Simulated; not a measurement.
The structure below was relaxed with DFT with PBE-D3(BJ), PAW potentials and a 420 eV plane-wave cutoff, no spin-orbit coupling.

Space group P6₃/mmc (No. 194); a = 3.569 Å, b = 3.569 Å, c = 10.419 Å, α = 90.00°, β = 90.00°, γ = 120.00°

| atom | site | symmetry | x | y | z |
|---|---|---|---|---|---|
| As | 4f | 3m. | 0.6667 | 0.3333 | 0.0671 |

### Question
Write out a cell with all atoms.

### Answer
```cif
data_As4
_chemical_formula_sum 'As4'
_space_group_name_H-M_alt 'P 1'
_space_group_IT_number 1
_cell_length_a 3.56855
_cell_length_b 3.56855
_cell_length_c 10.41923
_cell_angle_alpha 90.000
_cell_angle_beta 90.000
_cell_angle_gamma 120.000
loop_
_space_group_symop_operation_xyz
  'x, y, z'
loop_
_atom_site_label
_atom_site_type_symbol
_atom_site_fract_x
_atom_site_fract_y
_atom_site_fract_z
_atom_site_occupancy
As1 As 0.66667 0.33333 0.43288 1
As2 As 0.33333 0.66667 0.56712 1
As3 As 0.33333 0.66667 0.93288 1
As4 As 0.66667 0.33333 0.06712 1
```
This is the conventional cell.

Stability against distortions was not tested. The cell was made from As in the A7 type structure (space group R-3m, No. 166; layered) by this change: the layers are restacked (two layers a cell, second turned by 180° and shifted by a/√3 the other way, start P6_3/mmc; a/√3 is a third of the long diagonal of a hexagonal layer's cell, and shifts in brackets are in units of the in-plane vectors) and relaxed.
